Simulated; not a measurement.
Smallest direct gap on the k points sampled of InGaZnO4 (R3m, No. 160, 7 atoms in the cell; start mp-1215688) at several levels of theory

No measured value is used here.

| level (code) | value (eV) | cell (Å³/atom) |
|---|---|---|
| LDA | 1.32 | 11.29 |
| PBE+SOC | 1.25 | 11.67 |
| PBEsol+SOC | ___ | 11.67 |
| r²SCAN+SOC | ___ | 11.67 |
| dielectric-dependent PBEsol hybrid | 3.25 | 11.67 |
| HSE06+SOC | 2.97 | 11.67 |
| PBE0 | 3.68 | 11.67 |
| r²SCAN0 | 4.03 | 11.67 |

Task: Some entries are withheld; supply them.

Result: 
- PBEsol+SOC, value (eV): 1.15
- r²SCAN+SOC, value (eV): 1.72

Computed values are for a static lattice. Spin–orbit coupling is included only where a level's name says +SOC; with heavier elements it mostly lowers gaps and can invert bands.  The dielectric-dependent PBEsol hybrid took an exact-exchange fraction of 0.216 (1/ε∞ as computed). Values are at the PBEsol cell; LDA at the level's own relaxed cell. Cutoffs and k meshes differ between the levels. The program's density-functional and Hartree–Fock values are scalar-relativistic unless marked +SOC, with PAW data made under PBE.

A start named mp-… is a Materials Project structure, which need not be a measured phase.
